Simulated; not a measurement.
Response to strain and stress in Mg2FeH6

Start from Mg2FeH6 (space group Fm-3m, No. 225; a = 6.3440 Å). Axes: x, y, z lie along the cube axes.

Atoms relax in every strained cell; under biaxial strain the out-of-plane vector relaxes, under stress the whole cell.

Method: PBEsol (PAW, no SOC).

Notes on the quantities. energy relative to the base: free energy F.

```tsv
variant	energy relative to the base	largest internal atomic displacement	gap character	band gap	volume per atom
base	0 meV/atom	–	direct at X	1.80 eV	7.09 Å³
biaxial strain +4.61 %, plane normal [110]	+16 meV/atom	–	indirect, W → X	1.67 eV	7.61 Å³
isotropic strain −5.39 %	+57 meV/atom	0.059 Å	direct at X	1.92 eV	6.01 Å³
isotropic strain +0.31 %	+0.2 meV/atom	0.003 Å	direct at X	1.79 eV	7.16 Å³
uniaxial strain ε_xx = +1.02 %	+0.4 meV/atom	0.014 Å	direct at X	1.77 eV	7.16 Å³
```

A biaxial case was relaxed in a doubled cell and then solved in the primitive one. Relaxations keep the symmetry of their start, so a distortion to a lower symmetry or another phase is not found. The cell may lie outside the range where this phase exists. Starting moments died away in a run here; a magnetic solution may still exist. No spin polarisation for Mg2FeH6. k-point labels follow each cell's own Brillouin zone.
